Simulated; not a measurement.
Nb vacancy (V_Nb) in ferroelectric LiNbO3 (start: the Nb site; 120-site cell, 2×2×2 Γ-centred sampling). Level of theory: PBE, PAW (plane waves to 420 eV). Total energies of the localised charge states, counted from that of charge 0, and their image corrections (point charge with alignment); the host's valence-band maximum lies at 6.930 eV on the cells' energy zero and its gap is 3.53 eV.

| charge | moment (μB) | E − E(first) (eV) | correction (eV) |
|---|---|---|---|
| 0 | 3.0 | 0.000 | 0.000 |
| −1 | 2.0 | 6.723 | 0.356 |
| −2 | 1.0 | 13.675 | 0.681 |
| −3 | not spin-polarised | 20.762 | 1.149 |
| −4 | 1.0 | 28.689 | 1.688 |

Question: Derive the transition levels above the valence-band maximum and say which of them are thermodynamic among the charges listed.

Answer: A level is the Fermi energy at which two charges have equal formation energy: ε(q/q′) = [E(q′) + corr(q′) − E(q) − corr(q)] / (q − q′) − E_VBM.
ε(0/−1) = [(6.723 + 0.356) − (0.000 + 0.000)] / 1 − 6.930 = 0.15 eV
ε(−1/−2) = [(13.675 + 0.681) − (6.723 + 0.356)] / 1 − 6.930 = 0.35 eV
ε(−2/−3) = [(20.762 + 1.149) − (13.675 + 0.681)] / 1 − 6.930 = 0.62 eV
ε(−3/−4) = [(28.689 + 1.688) − (20.762 + 1.149)] / 1 − 6.930 = 1.54 eV
Thermodynamic among the charges listed, and at least 0.1 eV inside the gap: (0/−1) at 0.15 eV; (−1/−2) at 0.35 eV; (−2/−3) at 0.62 eV; (−3/−4) at 1.54 eV. Corrections reach 1.69 eV, so the outer levels may be off by several tenths of an eV. Charges with a result: 0, −1, −2, −3, −4. Charge −5, the full ionic charge of this vacancy (Nb is +5 in LiNbO3), has no result here. It could lie lower than −4 wherever −4 lies below −3, and a direct (−3/−5) level would then replace (−3/−4). The geometries come from one start. Flagged in the runs: a doubtful potential alignment, a host whose relaxation on this sampling wasn't shown to rest, a strain field that reaches the edge of the cell.
